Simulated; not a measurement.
```yaml
crystal:
  lattice:
    - [3.89351, 0.00000, 0.00000]
    - [-1.94675, 3.37188, 0.00000]
    - [0.00000, 0.00000, 41.96592]
  atoms:
    - { symbol: Ga, position: [0.00000, 0.00000, 0.99873] }
    - { symbol: P, position: [0.00000, 0.00000, 0.05547] }
    - { symbol: Ga, position: [0.33333, 0.66667, 0.07450] }
    - { symbol: P, position: [0.33333, 0.66667, 0.13122] }
    - { symbol: Ga, position: [0.66667, 0.33333, 0.15019] }
    - { symbol: P, position: [0.66667, 0.33333, 0.20655] }
    - { symbol: In, position: [0.00000, 0.00000, 0.23163] }
    - { symbol: P, position: [0.00000, 0.00000, 0.29224] }
    - { symbol: In, position: [0.33333, 0.66667, 0.31747] }
    - { symbol: P, position: [0.33333, 0.66667, 0.37810] }
    - { symbol: In, position: [0.66667, 0.33333, 0.40334] }
    - { symbol: P, position: [0.66667, 0.33333, 0.46397] }
    - { symbol: In, position: [0.00000, 0.00000, 0.48921] }
    - { symbol: P, position: [0.00000, 0.00000, 0.54984] }
    - { symbol: In, position: [0.33333, 0.66667, 0.57508] }
    - { symbol: P, position: [0.33333, 0.66667, 0.63571] }
    - { symbol: In, position: [0.66667, 0.33333, 0.66095] }
    - { symbol: P, position: [0.66667, 0.33333, 0.72158] }
    - { symbol: In, position: [0.00000, 0.00000, 0.74682] }
    - { symbol: P, position: [0.00000, 0.00000, 0.80745] }
    - { symbol: In, position: [0.33333, 0.66667, 0.83268] }
    - { symbol: P, position: [0.33333, 0.66667, 0.89331] }
    - { symbol: In, position: [0.66667, 0.33333, 0.91856] }
    - { symbol: P, position: [0.66667, 0.33333, 0.97964] }
```

Levels used, each named beside its values: PBE (plane waves to 420 eV, PAW); HSE06 (plane waves to 420 eV, PAW). Geometries and values that name no level are of the first. Spin–orbit coupling is left out; PBE gaps are too small against experiment. Its k-point mesh 9×9×1, Fermi–Dirac width 0.01 eV. HSE06 ran on meshes of its own (6×6×2); its edges and gaps are taken over the mesh and over extra points off it, mostly where PBE has its edges.

**Question.** This cell holds two materials in layers. Name them, and give its gap and band alignment.

**Answer.** A (111) superlattice of 3 double layers of GaP and 9 of InP (both in the zinc blende type), in-plane lattice that of GaP; the cell holds Ga3P12In9. Offsets are the edge of InP less that of GaP.
| Item | Value |
|---|---|
| strain of bulk InP held on this lattice, in plane and along the normal | -7.61 %, then +4.71 % |
| PBE gap of the superlattice over the mesh and listed points off it | 0.27 eV |
| slope of the mean potential energy in GaP | +1.7 MV/cm × e |
| slope of the mean potential energy in InP | -0.4 MV/cm × e |
| valence offset, InP less GaP (PBE) | +0.69 eV |
| conduction offset, InP less GaP (PBE) | -0.79 eV |
| alignment (PBE) | type I (straddling) |
| valence offset, InP less GaP (HSE06 edges on the PBE line-up) | +0.72 eV |
| conduction offset, InP less GaP (HSE06 edges on the PBE line-up) | -0.80 eV |
| alignment (HSE06 edges on the PBE line-up) | type I (straddling) |
